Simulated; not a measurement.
# N on the 1x1 (111) surface of ScAl3 (cut with top plane 3 Al + Sc), one in a 1x1 cell, started at the site 'bridge Al-Al (span 2.9 Å)'

Host crystal: ScAl3, a metal or without a clear band gap (PBE).

The numbers are results of PBE (plane waves to 420 eV, PAW), not measurements.

Slab: 17 atoms, 7.4 Å thick at the start under the adsorbate (thin: gaps and levels are the slab's own); k 6x6x1, smearing 0.1 eV, dipole-corrected; 8 atoms held, the rest relaxed; start symmetry kept, larger cells not searched; no spin, no spin-orbit, no U, no dispersion correction. At the end it is bonded to 2 Al + Sc. In PBE this state lies 0.05 eV over the lowest of the starts that converged ('hollow Al-Al-Sc over Al at depth 2.5 Å').

The adsorption energy against ½ N2(g) is -1.01 eV and the work function of the top face comes out as 4.78 eV. The change of the work function comes out as 0.54 eV, the change of the step from the bottom to the top vacuum level, against the clean slab is 0.53 eV and the energy released by relaxation is 1.74 eV. The height of the binding atom over the mean of the host atoms within 0.3 Å of the top one is 0.798 Å and the nearest host atoms of the binding atom is Al at 1.84 Å, Al at 1.84 Å, Sc at 1.99 Å. The largest move of a host atom is 0.24 Å, the caution is the clean host was not checked against rearrangement in a larger or rattled cell and the note is in the relaxation the adsorbate left its starting site by 0.7 Å. The cost is very roughly 3 core-minutes.

A negative adsorption energy means that the adsorbate is more stable on the surface than in its reference.
